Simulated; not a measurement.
CsV2S2O (P4/mmm, No. 123; start mp-1070912)

These are LDA (plane waves, PAW) values and carry that method's errors.

Numerical settings: plane-wave cutoff 520 eV, 14×14×8 k mesh (along the axes of the cell as run), Fermi–Dirac smearing 0.05 eV, spin-polarised start, scalar-relativistic PAW data made under PBE.

Cell (relaxed with PBEsol):

```xyz
6
Lattice="3.8724 0.0000 0.0000 0.0000 3.8724 0.0000 0.0000 0.0000 7.3851" Properties=species:S:1:pos:R:3 pbc="T T T"
Cs     0.0000     0.0000     3.6925
V      0.0000     1.9362     0.0000
V      1.9362     0.0000     0.0000
S      1.9362     1.9362     5.8416
S      1.9362     1.9362     1.5435
O      0.0000     0.0000     0.0000
```

```
Item                                              Result
-----------------------------------------------  -------
magnetic moment (largest site, within a sphere)  1.09 μB
```

Note: the run left the parallel V moments it was given and ended antiferromagnetic, with the two V moments opposed and no net moment; this order wasn't compared with others or taken from measurement; cell and atoms aren't relaxed at this level (largest force 0.11 eV/Å, pressure -2.6 GPa); functionals without U or exact exchange can leave correlated insulators metallic, so the missing gap need not be real.

Moments are spin moments.

Spin–orbit coupling is not included.

A start named mp-… is a Materials Project structure, which can be a computed phase never made.

The program is a first-principles code.
